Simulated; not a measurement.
A run: Bi2Se3 with a change (one layer a cell, next layer shifted by a/√3 one way, start R-3m); PBEsol-D3(BJ) (plane waves to 420 eV, PAW, spin-orbit coupling left out), earlier PAW set.

Input:

Input:
```yaml
crystal:
  lattice:
    - [2.0223613361, 1.1676108618, 10.2879040336]
    - [-2.0223613361, 1.1676108618, 10.2879040336]
    - [0, -2.3352217236, 10.2879040336]
  atoms:
    - { symbol: Se, position: [0.052979425, 0.052979425, 0.052979425] }
    - { symbol: Bi, position: [0.7712366393, 0.7712366393, 0.7712366393] }
    - { symbol: Se, position: [0.5, 0.5, 0.5] }
    - { symbol: Bi, position: [0.2287633607, 0.2287633607, 0.2287633607] }
    - { symbol: Se, position: [0.947020575, 0.947020575, 0.947020575] }
basis: { ecutwfc: 420, ecutrho_ratio: 4, xc_grid: 2, fft_grid_basis: typed }
kpoints: { mp_grid: { grid: [10, 10, 10] } }
hamiltonian:
  xc: pbesol
  dispersion: d3bj
  pseudopotentials: { paw: { folder: ./paw }, kind: paw }
scf: { occupations: { method: fermi_dirac, width: 0.05 }, convergence: { dr2_threshold: 0.0000000005 } }
output: { forces: true, stress: true }
checkpoint: { write: state.ck, write_every: 1000 }
```

Output (explanatory and most iteration lines left out):

```
Pseudopotential: Se, paw, valence charge 16
Pseudopotential: Bi, paw, valence charge 15
Crystal: 5 atoms, lattice volume = 145.759 Å³
Basis set: ecut = 420 eV, 2837 PW (Γ), exchange–correlation on 144×144×144 points (8 copies of the dense FFT grid, shifted against one another)
Bands: 44, of which v1, the nominal top of the filled ones, is band 39 counted from 1 (38 counted from 0)
Symmetry: 12 space group operations
Space group: R-3m (ITA 166), of the structure as read, at distance tolerance 5.3e-5 Å
k-points: 116 of 1000
Functional: x = pbesol(κ = 0.804, μ = 0.12345679012345678), c = pbesol(β = 0.046)
SCF iter   1: F=—  HF=-40766.002240 eV  |F-HF|=—  |Δ(HF+E_count)|=         —  Δρ=2.97e-2  dr2=6.78e0  ethr=3.10e-3  ⟨swp⟩=7.7  Hψ=19867  notcnv=0
SCF iter   2: F=—  HF=-40765.453735 eV  |F-HF|=—  |Δ(HF+E_count)|=   5.49e-1  Δρ=1.60e-2  dr2=2.11e0  ethr=3.10e-3  ⟨swp⟩=2.0  Hψ=6583  notcnv=0  defer=24
SCF 1 converged in 13 iterations: F = -40765.179996 eV  dr2 = 1.02e-10
SCF converged after 13 iterations
Free energy (F): -40765.179996 eV
Internal energy: -40765.179842 eV  (E = F + TS)
E sigma→0 (E₀):  -40765.179919 eV
Entropy (-TS):   -0.000154 eV (-0.031 meV/atom)
Fermi energy:    8.571187 eV
  E_disp       = -1.834944  (pairwise vdW)
--- Forces (eV/Å), atoms counted from 1 ---
  atom   1  Se     0.00000000     0.00000000    -0.00119262
  atom   2  Bi     0.00000000    -0.00000000    -0.00130591
  atom   3  Se     0.00000000     0.00000000     0.00000000
  atom   4  Bi     0.00000000     0.00000000     0.00130591
  atom   5  Se     0.00000000    -0.00000000     0.00119262
--- Stress (GPa, compression-positive) ---
       -0.000701       0.000000       0.000000
        0.000000      -0.000701      -0.000000
        0.000000      -0.000000       0.005760
  P = ⅓ Tr σ = 0.0015 GPa (0.015 kbar)
```

With Bi present, leaving out spin-orbit coupling can change the band edges. Whether these cells are dynamically stable was not tested. The cell was made from Bi$_{2}$Se$_{3}$ in the Bi2Te3 type structure (space group R-3m, No. 166) by this change: the layers are restacked (one layer a cell, next layer shifted by a/√3 one way, start R-3m; a/√3 is a third of the long diagonal of a hexagonal layer's cell, and shifts in brackets are in units of the in-plane vectors) and relaxed.
